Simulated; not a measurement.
**rock-salt TiN (1 1 0) on tetragonal HfO2 (1 0 0), 1 O on N sites at each interface (film strained to the substrate, started from cuts of the bulks and a machine-learned relaxation; slabs Hf16O32 and O2N16Ti18, which can lie off the formulas)**

A periodic stack without vacuum, rock-salt TiN (1 1 0) on tetragonal HfO2 (1 0 0), 1 O on N sites at each interface (film strained to the substrate, started from cuts of the bulks and a machine-learned relaxation; slabs Hf16O32 and O2N16Ti18, which can lie off the formulas): substrate slab Hf16O32, film O2N16Ti18, surface cells [[0, -1], [2, 0]] and [[1, -1], [1, 2]], film strained by -2.0 and +1.2 %, outermost planes HfO/HfO and NTi/NTi as cut, which need not be the usual terminations and can put a slab off its formula.

The start was prepared with a machine-learned potential, and the result is one local minimum, with the in-plane cell held and forces under 0.04 eV/Å; the HfO2 slab has distorted strongly away from the tetragonal form, which names only the bulk it was cut from, while the TiN film stays close to rock salt.

Method: PBE (plane waves to 420 eV, PAW). No spin–orbit coupling; the runs are not spin-polarised; PBE gaps are too small against experiment. Its k-point mesh 5×4×1, Fermi–Dirac width 0.05 eV.

The interface area is 38.0 Å², the period comes out as 24.65 Å and the heights between the nearest atoms of the two slabs at the two interfaces is 1.29 and 1.55 Å. The Hf–Ti contacts across the interfaces within 1.22 times the sum of covalent radii is 14, mean 3.36 Å and the O–Ti contacts across the interfaces within 1.22 times the sum of covalent radii comes out as 7, mean 2.19 Å. The Hf–N contacts across the interfaces within 1.22 times the sum of covalent radii is 2, mean 2.37 Å. The Hf–O contacts across the interfaces within 1.22 times the sum of covalent radii comes out as 1, mean 2.16 Å.

```yaml
crystal:
  lattice:
    - [5.26134, 0.00074, 0.19029]
    - [0.00150, 7.20832, -0.08035]
    - [0.92459, 3.01932, 24.66312]
  atoms:
    - { symbol: Hf, position: [0.64877, 0.19559, 0.03020] }
    - { symbol: Hf, position: [0.68599, 0.72741, 0.05336] }
    - { symbol: Hf, position: [0.14835, 0.92722, 0.11110] }
    - { symbol: Hf, position: [0.15905, 0.39822, 0.09932] }
    - { symbol: O, position: [0.85910, 0.97535, 0.06189] }
    - { symbol: O, position: [0.00400, 0.34008, 0.01888] }
    - { symbol: O, position: [0.39706, 0.96506, 0.02292] }
    - { symbol: O, position: [0.51920, 0.45311, 0.06019] }
    - { symbol: O, position: [0.93120, 0.18044, 0.13549] }
    - { symbol: O, position: [0.00724, 0.65350, 0.08924] }
    - { symbol: O, position: [0.41248, 0.14461, 0.11075] }
    - { symbol: O, position: [0.46267, 0.74903, 0.11929] }
    - { symbol: Hf, position: [0.57778, 0.20618, 0.18395] }
    - { symbol: Hf, position: [0.51213, 0.66973, 0.20035] }
    - { symbol: Hf, position: [0.95435, 0.92260, 0.26038] }
    - { symbol: Hf, position: [0.01987, 0.40356, 0.25126] }
    - { symbol: O, position: [0.65302, 0.92486, 0.20597] }
    - { symbol: O, position: [0.76469, 0.45912, 0.18754] }
    - { symbol: O, position: [0.14521, 0.82979, 0.19257] }
    - { symbol: O, position: [0.27895, 0.42641, 0.17674] }
    - { symbol: O, position: [0.75426, 0.18237, 0.26110] }
    - { symbol: O, position: [0.80208, 0.63677, 0.27328] }
    - { symbol: O, position: [0.25967, 0.14435, 0.24897] }
    - { symbol: O, position: [0.32136, 0.56142, 0.27077] }
    - { symbol: Hf, position: [0.42377, 0.12926, 0.32734] }
    - { symbol: Hf, position: [0.49179, 0.64056, 0.33885] }
    - { symbol: Hf, position: [0.97031, 0.85389, 0.40276] }
    - { symbol: Hf, position: [0.89044, 0.34329, 0.40669] }
    - { symbol: O, position: [0.68771, 0.90082, 0.33320] }
    - { symbol: O, position: [0.58222, 0.35439, 0.35481] }
    - { symbol: O, position: [0.18717, 0.85634, 0.32492] }
    - { symbol: O, position: [0.07871, 0.28882, 0.33528] }
    - { symbol: O, position: [0.76114, 0.06885, 0.42748] }
    - { symbol: O, position: [0.72600, 0.61511, 0.40522] }
    - { symbol: O, position: [0.29927, 0.02098, 0.40416] }
    - { symbol: O, position: [0.20628, 0.58086, 0.40432] }
    - { symbol: Hf, position: [0.40633, 0.02673, 0.48605] }
    - { symbol: Hf, position: [0.35480, 0.54571, 0.47922] }
    - { symbol: Hf, position: [0.85875, 0.76009, 0.55636] }
    - { symbol: Hf, position: [0.88534, 0.26135, 0.54358] }
    - { symbol: O, position: [0.57547, 0.74874, 0.50207] }
    - { symbol: O, position: [0.62591, 0.34130, 0.48483] }
    - { symbol: O, position: [0.10091, 0.81950, 0.48183] }
    - { symbol: O, position: [0.13793, 0.26613, 0.47403] }
    - { symbol: O, position: [0.67425, 0.02555, 0.54413] }
    - { symbol: O, position: [0.67178, 0.49159, 0.59207] }
    - { symbol: O, position: [0.15013, 0.01670, 0.56464] }
    - { symbol: O, position: [0.10003, 0.51734, 0.54182] }
    - { symbol: O, position: [0.45888, 0.14230, 0.65564] }
    - { symbol: N, position: [0.13607, 0.47423, 0.65456] }
    - { symbol: N, position: [0.80361, 0.81181, 0.64455] }
    - { symbol: N, position: [0.94542, 0.11949, 0.70860] }
    - { symbol: N, position: [0.60889, 0.45660, 0.71145] }
    - { symbol: N, position: [0.27778, 0.79444, 0.70606] }
    - { symbol: N, position: [0.75662, 0.76706, 0.77070] }
    - { symbol: N, position: [0.42494, 0.09666, 0.77135] }
    - { symbol: N, position: [0.09115, 0.43281, 0.77241] }
    - { symbol: N, position: [0.23699, 0.74201, 0.83219] }
    - { symbol: N, position: [0.90304, 0.07613, 0.83146] }
    - { symbol: N, position: [0.56856, 0.40997, 0.83233] }
    - { symbol: N, position: [0.04878, 0.38611, 0.89455] }
    - { symbol: N, position: [0.71534, 0.71714, 0.89462] }
    - { symbol: N, position: [0.37791, 0.05490, 0.89360] }
    - { symbol: O, position: [0.53276, 0.34510, 0.95614] }
    - { symbol: N, position: [0.19822, 0.69625, 0.95162] }
    - { symbol: N, position: [0.85009, 0.04131, 0.95381] }
    - { symbol: Ti, position: [0.61349, 0.95018, 0.70680] }
    - { symbol: Ti, position: [0.27547, 0.28542, 0.71089] }
    - { symbol: Ti, position: [0.95219, 0.62799, 0.70937] }
    - { symbol: Ti, position: [0.81627, 0.32852, 0.65661] }
    - { symbol: Ti, position: [0.46225, 0.62098, 0.65430] }
    - { symbol: Ti, position: [0.11645, 0.98805, 0.64459] }
    - { symbol: Ti, position: [0.90087, 0.57735, 0.83348] }
    - { symbol: Ti, position: [0.56957, 0.90819, 0.83239] }
    - { symbol: Ti, position: [0.23517, 0.24240, 0.83451] }
    - { symbol: Ti, position: [0.09403, 0.93313, 0.76841] }
    - { symbol: Ti, position: [0.75419, 0.26651, 0.77026] }
    - { symbol: Ti, position: [0.42438, 0.59933, 0.77049] }
    - { symbol: Ti, position: [0.16752, 0.18809, 0.95199] }
    - { symbol: Ti, position: [0.89933, 0.54239, 0.95063] }
    - { symbol: Ti, position: [0.51524, 0.86586, 0.94786] }
    - { symbol: Ti, position: [0.38224, 0.55664, 0.89294] }
    - { symbol: Ti, position: [0.04357, 0.88755, 0.89437] }
    - { symbol: Ti, position: [0.71781, 0.21715, 0.89170] }
```
